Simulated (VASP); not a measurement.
**SrTe: stress against strain**

SrTe (rock salt, Fm-3m, 36.176 Å³/atom and stress up to 0.01 GPa in the relaxed cell, cube axes along x, y and z) under an equal strain ε along x and y, with z held. PBEsol in VASP (plane waves, PAW), 480 eV, 8×8×8 Γ-centred mesh, Gaussian smearing 0.05 eV; ions are relaxed, or left where forces stay under 0.02 eV/Å, within the symmetry of each cell. Stress is positive for a compressed cell.

Here s stands for strain and y for stress xx.

```csv
strain (%),stress xx (GPa)
-1.50,1.61
-1.00,1.04
-0.50,0.51
0.00,0.00
0.50,-0.46
1.00,-0.90
1.50,-1.30
3.00,?
```

The 7 complete rows are fitted with a straight line, y against s. Means: s 0, y 0.071. About the means, the sum of products is -6.7900 and the sum of squares of s is 7.0000; the slope is their ratio. Least squares gives y = 0.071 - 0.9700·s. Residuals (row less fit): 0.084, -0.001, -0.046, -0.071, -0.046, -0.001, 0.084; standard error 0.068 (degrees of freedom: 5). The slope gives the elastic constants C11 + C12 = 97 ± 3 GPa (± standard error of the fit, which holds the terms cut off).

Estimate the missing y (s = 3.00); what did the run itself give?

y = 0.071 - 0.9700 × 3.0 = -2.839 GPa. The calculation gives -2.37 GPa, 0.469 GPa above the prediction (11.8 % of the range of y in the table). The row lies outside the fitted rows, so this is an extrapolation. From the scatter of the fitted rows alone, a prediction at this place has a standard error of 0.107 GPa, so the miss is 4.4 times that.

A polynomial of degree 2 through the 12 other runs of the series gives -2.33 there, so most of the miss is curvature that the fit leaves out. Spin-orbit coupling is left out, which can shift these values for the heavy elements here. Rows are the converged runs of the series near zero and its far end, less any whose ions stayed unrelaxed beside relaxed ones; series whose fitted rows scatter by over a few per cent of the range, as at a crossing or softening among them, aren't shown in this form. Most that stay on the fit to the last digits aren't either.
